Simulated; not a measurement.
Checking a run of the unnamed code on a (100) slab of Cr2FeSe3S (cut from a parent of space group no. 8; 14 atoms in the cell). The aim is a self-consistent single point with DFT, PBEsol, plane waves, PAW files made with PBE.

Cell that was meant: a = 3.5453 Å, b = 6.2368 Å, c = 23.4763 Å, α = 90.00°, β = 90.00°, γ = 90.00°.

Part of the input:

Unnamed-code input:
```yaml
    - { symbol: S, position_ang: [0.000000, 5.444190, 8.193393] }
    - { symbol: S, position_ang: [1.772665, 2.537094, 13.654403] }
basis:
  ecutwfc: 40
kpoints:
  mp_grid:
    grid: [5, 3, 1]
```

Output, abridged:

```
   [... lines left out ...]
PAW frozen core: S, regenerated for the run's functional, and the local potential with it
Initial density: superposition of atomic densities (neutral atoms: chi_scale 0, normalization atom)
Starting moments: Σ|m| = 20 μB on 6 of 14 sites
Initial wavefunctions: pseudopotential atomic-orbital guess
Eigensolver: davidson
Functional: x = pbesol(κ = 0.804, μ = 0.12345679012345678), c = pbesol(β = 0.046)
SCF iter   1: F=—  HF=-50387.423121 eV  |F-HF|=—  |Δ(HF+E_count)|=         —  Δρ=9.01e-1 (↑9.01e-1 ↓7.82e-1)  dr2=1.97e4  dr2_m=6.14e1  M=-0.294 μB ∫|m|=2.936 μB  β_m=0.30  ethr=3.10e-3  ⟨swp⟩=1.0  Hψ=3580  notcnv=0
Mixer restart at iter 1: flushing history
all-band conjugate gradients solve this SCF's bands
preconditioner: auto → LDOS
   [... lines left out ...]
SCF iter  22: F=—  HF=-39806.416980 eV  |F-HF|=—  |Δ(HF+E_count)|=   3.34e-9  Δρ=3.68e-7 (↑3.68e-7 ↓3.48e-7)  dr2=6.87e-9  dr2_m=4.25e-10  M=-0.000 μB ∫|m|=0.000 μB  β_m=0.98  ethr=6.02e-11  ⟨swp⟩=3.5  Hψ=3150  notcnv=0  defer=234
SCF iter  23: F=-39806.416980 eV  HF=-39806.416980 eV  |F-HF|=1.75e-10  |Δ(HF+E_count)|=  8.00e-11  Δρ=7.62e-8 (↑7.62e-8 ↓7.44e-8)  dr2=3.98e-10  dr2_m=1.55e-11  M=-0.000 μB ∫|m|=0.000 μB  ethr=3.51e-12  ⟨swp⟩=20.6  Hψ=12151  notcnv=0
SCF 1 converged in 23 iterations: F = -39806.416980 eV  dr2 = 3.98e-10
WARN: the starting moments were not kept: the SCF closed with an absolute magnetisation of 4.2e-6 μB, where they sum to 20 μB in size (6 sites) …
   [... lines left out ...]
Absolute magnetization: 0.0000 μB (∫|ρ↑−ρ↓|, with the PAW one-centre terms)
Free energy (F): -39806.416980 eV
Fermi energy:    7.388509 eV
   [... lines left out ...]
  atom  14  S      0.00000000   -13.04599000    18.73173916
--- Stress (GPa, compression-positive) ---
     -118.577455       0.000000       0.000000
        0.000000       7.120993      31.240979
        0.000000      31.240979      49.862978
  P = ⅓ Tr σ = -20.5312 GPa (-205.312 kbar)
  The stress holds the Pulay correction. Without it, at fixed plane waves, as pw.x and ABINIT print it: P = -1994.2485 GPa
```

**Question.** Is anything amiss in this input, and did it matter?

**Answer.** The run is not sound. The fault is this: a cutoff meant in Ry typed as a bare number, read as eV. A bare number is read in the key's own unit, and eV, Ry (13.6 eV) and Ha (27.2 eV) lie far apart, so the setting ends up far from the one that was meant. To fix it, convert the value to the unit that the key expects. The run converged in 23 iterations without an error; against the sound input the free energy rises by 1200 eV/atom, the largest force goes from 1.398 to 103.0 eV/Å and the size of the net moment goes from 0.57 to 0.00 μB/atom.

The sound input it was made from differs as follows (other fixes are possible):
```diff
-  ecutwfc: 40
+  ecutwfc: 420.0
```

With that input, the run converged in 39 iterations: free energy E − TS (on the zero of these files) -56613.3794 eV; Fermi level (on the code's own zero) 3.16 eV; pressure averaged over the cell with its vacuum -2.86 GPa; largest force (vector length) 1.398 eV/Å; size of the cell's spin moment 8.00 μB (DFT, PBEsol, plane waves, PAW files made with PBE).

On the sound input: the starting cell comes from a database of computed structures (which also holds hypothetical and non-ambient phases and stackings), without a prior relaxation at this level. The slab is cut from that crystal, and its faces are unrelaxed. The magnetic order is the one reached from the typed start; others were not searched systematically. The starting moments, all parallel, were not kept: the Cr moments stay parallel to one another (2.5 to 2.8 μB), one Fe turned against them (-2.6 μB) and the other Fe lost its moment (0.02 μB), so the cell's 8.00 μB belongs to this state. The two faces of this cut differ, and no dipole correction was used. Forces in this geometry exceed 1 eV/Å. Without a gap this mesh is coarse (it stands for a supercell whose shortest in-plane vector is 18 Å).

These are the values that this program gave, and no reference: magnetic slabs can end in a higher state.
